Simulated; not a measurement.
zinc blende MgTe, (111) cell (MgTe held in this type, which need not be the stable form), on its own PBE lattice.

```yaml
crystal:
  lattice:
    - [4.60327, 0.00000, 0.00000]
    - [-2.30163, 3.98654, 0.00000]
    - [0.00000, 0.00000, 11.27565]
  atoms:
    - { symbol: Mg, position: [0.00000, 0.00000, 0.00000] }
    - { symbol: Te, position: [0.00000, 0.00000, 0.25000] }
    - { symbol: Mg, position: [0.33333, 0.66667, 0.33333] }
    - { symbol: Te, position: [0.33333, 0.66667, 0.58333] }
    - { symbol: Mg, position: [0.66667, 0.33333, 0.66667] }
    - { symbol: Te, position: [0.66667, 0.33333, 0.91667] }
```

Levels used, each named beside its values: PBE (plane waves to 420 eV, PAW); PBE with spin-orbit coupling (plane waves to 420 eV, PAW); HSE06 (plane waves to 420 eV, PAW); HSE06 with spin-orbit coupling (plane waves to 420 eV, PAW). Geometries and values that name no level are of the first. Values not marked SOC have no spin–orbit coupling. Its k-point mesh 9×9×3, Fermi–Dirac width 0.01 eV. HSE06 ran on meshes of its own (6×6×2); its edges and gaps are taken over the mesh and over extra points off it, mostly where PBE has its edges.

All levels ran on one geometry.

| level | mesh | gap (eV) | valence edge over the mean potential (eV) | conduction edge (eV) |
|---|---|---|---|---|
| PBE | 9×9×3 | 2.33 | -0.43 | 1.90 |
| HSE06 | 6×6×2 | … | … | … |
| PBE+SOC | 9×9×3 | 2.07 | -0.17 | 1.90 |
| HSE06+SOC | 6×6×2 | … | … | … |

### Question
Some entries are withheld; supply them.

### Answer

- HSE06, gap (eV): 3.17
- HSE06, valence edge over the mean potential (eV): -0.97
- HSE06, conduction edge (eV): 2.20
- HSE06+SOC, gap (eV): 2.88
- HSE06+SOC, valence edge over the mean potential (eV): -0.68
- HSE06+SOC, conduction edge (eV): 2.21
